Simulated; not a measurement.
LaN (model structure, from the zincblende type, F-43m, No. 216), treated with PBE0 form with 10 % exact exchange (PAW).

Input:

Input:
```yaml
crystal:
  lattice:
    - [0.0, 2.7732264709, 2.7732264709]
    - [2.7732264709, 0.0, 2.7732264709]
    - [2.7732264709, 2.7732264709, 0.0]
  atoms:
    - { symbol: N, position: [0.75, 0.75, 0.75] }
    - { symbol: La, position: [0.0, 0.0, 0.0] }
basis:
  ecutwfc: 460
  ecutrho_ratio: 4
  xc_grid: 2
kpoints:
  mp_grid: { grid: [8, 8, 8] }
hamiltonian:
  xc: { preset: pbe0, exx: 0.1 }
  dispersion: none
  pseudopotentials: { kind: paw }
scf:
  occupations: { method: fermi_dirac, width: 0.01 }
  convergence: { dr2_threshold: 0.0000000002 }
output:
  forces: true
  stress: true
  eigenvalues: true
```

### Question
How many irreducible k-points, plane waves at Γ does the program set up, and what pressure does the run end with?

### Answer
29 irreducible k-points, 941 plane waves at Γ; P = 2.96 GPa, so the cell is compressed and would expand at this level.

From the output:

```
WARN output.stress: scf.exx.energy_threshold = 1e-6 eV is looser than the 2e-8 eV advised for a stress under a hybrid functional (1e-8 eV for each atom of the …
Crystal: 2 atoms, lattice volume = 42.657 Å³
Basis set: ecut = 460 eV, 941 PW (Γ), exchange–correlation on 60×60×60 points (8 copies of the dense FFT grid, shifted against one another)
Bands: 12, of which v1, the nominal top of the filled ones, is band 8 counted from 1 (7 counted from 0)
Symmetry: 24 space group operations
Space group: F-43m (ITA 216), of the structure as read, at distance tolerance 3.5e-5 Å
k-points: 29 of 512 (time reversal used)
Functional: x = pbe(κ = 0.804, μ = 0.2195149727645171), c = pbe(β = 0.06672455060314922), warm-up for x = 0.9 pbe(κ = 0.804, μ = 0.2195149727645171) + 0.1 exact, c = pbe(β = 0.06672455060314922)
SCF iter   1: F=—  HF=-6636.551876 eV  |F-HF|=—  |Δ(HF+E_count)|=         —  Δρ=4.16e-3  dr2=9.02e-3
SCF iter   2: F=—  HF=-6636.554648 eV  |F-HF|=—  |Δ(HF+E_count)|=   2.77e-3  Δρ=5.00e-3  dr2=1.14e-2
  ...
Crystal: 2 atoms, lattice volume = 42.657 Å³
Initial density: handed on by an earlier stage of this run
Functional: x = 0.9 pbe(κ = 0.804, μ = 0.2195149727645171) + 0.1 exact, c = pbe(β = 0.06672455060314922)
Crystal: 2 atoms, lattice volume = 42.657 Å³
SCF iter   5: F=—  HF=-6637.852392 eV  |F-HF|=—  |Δ(HF+E_count)|=   9.91e-8  Δρ=4.86e-6  dr2=1.32e-8
SCF iter   6: F=-6637.852392 eV  HF=-6637.852392 eV  |F-HF|=4.09e-11  |Δ(HF+E_count)|=   2.90e-9  Δρ=2.92e-7  dr2=1.31e-10
SCF 3 converged in 6 iterations: F = -6637.852392 eV  dr2 = 1.31e-10
Free energy (F): -6637.852392 eV
Internal energy: -6637.852392 eV  (E = F + TS)
E sigma→0 (E₀):  -6637.852392 eV
Fermi energy:    10.234653 eV
--- Forces (eV/Å), atoms counted from 1 ---
  atom   1  N      0.00000000    -0.00000000    -0.00000000
  atom   2  La    -0.00000000    -0.00000000    -0.00000000
--- Stress (GPa, compression-positive) ---
        2.955162      -0.000000      -0.000000
        0.000000       2.955162       0.000000
       -0.000000       0.000000       2.955162
  P = ⅓ Tr σ = 2.9552 GPa (29.552 kbar)
```

The PAW data were made under PBE.

Note: the cell keeps the symmetry of its start, so it can be a saddle point. Note: cell and atoms aren't relaxed at this level (pressure 3.0 GPa).

A model structure was made by putting elements into a prototype or built by hand; it is no filed structure, need not be a known phase, and can be a saddle point held by its symmetry.

The program is a first-principles code.
